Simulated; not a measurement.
How the smallest direct gap on the k points sampled of antifluorite K₂Te moves with the method

No measured value is used here.

```csv
level (code),value (eV),cell (Å³/atom)
LDA+SOC,1.80,45.41
BLYP,[?],45.41
PBEsol+SOC,2.02,44.19
B3LYP (VWN-RPA form),[?],45.41
HSE06+SOC,2.77,45.41
PBE0,3.63,45.81
Hartree–Fock,8.04,45.41
G0W0@PBEsol,3.64 ± 0.008,45.41
```

**Question.** Some entries are withheld; supply them.

**Answer.** 
- BLYP, value (eV): 2.28
- B3LYP (VWN-RPA form), value (eV): 3.38

Computed values are for a static lattice. Spin–orbit coupling is included only where a level's name says +SOC; with heavier elements it mostly lowers gaps and can invert bands.  A ± on a computed value is a rough bar: the spread of its extrapolation, a floor set from checks against published values, or a statistical error. PBEsol+SOC, PBE0: the relaxation could not lower the start's symmetry, so the cell can be a saddle point above a distorted one. Values are at a fixed cell, not relaxed at this level and not confirmed as the measured one; PBEsol+SOC at the level's own equilibrium cell; PBE0 at the level's own relaxed cell. Cutoffs and k meshes differ between the levels. The program's density-functional and Hartree–Fock values are scalar-relativistic unless marked +SOC, with PAW data made under PBE.
